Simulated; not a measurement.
Consider a (001) superlattice of 4 unit cells of BaZrO3 and 4 of PbZrO3 (both in the cubic perovskite type), in-plane lattice that of BaZrO3; the cell holds Ba4O24Zr8Pb4 (PbZrO3 held in this type, which need not be the stable form; untilted and non-polar, as the cell's symmetry holds it, where a distortion can lie lower). Offsets are the edge of PbZrO3 less that of BaZrO3.

Levels used, each named beside its values: PBE (plane waves to 420 eV, PAW); r2SCAN (plane waves to 500 eV, PAW); HSE06 (plane waves to 420 eV, PAW). Geometries and values that name no level are of the first. No spin–orbit coupling; with elements this heavy it can move edges by tenths of an eV. Its k-point mesh 6×6×1, Fermi–Dirac width 0.01 eV. HSE06 ran on meshes of its own (4×4×1, 5×5×5); its edges and gaps are taken over the mesh and over extra points off it, mostly where PBE has its edges.

Problem. Predict its period, gap and band alignment.

Solution. 
- period: 33.55 Å
- in-plane lattice vector: 4.227 Å
- strain of bulk PbZrO3 held on this lattice, in plane and along the normal: +0.98 %, then -0.57 %
- PBE gap of the superlattice over the mesh and listed points off it: 2.49 eV
- HSE06 gap of the superlattice over the mesh and listed points off it: 3.71 eV
- r2SCAN gap of the superlattice over the mesh and listed points off it: 2.93 eV
- valence offset, PbZrO3 less BaZrO3 (PBE): -0.04 eV
- valence offset, PbZrO3 less BaZrO3 (HSE06 edges on the PBE line-up): +0.10 eV
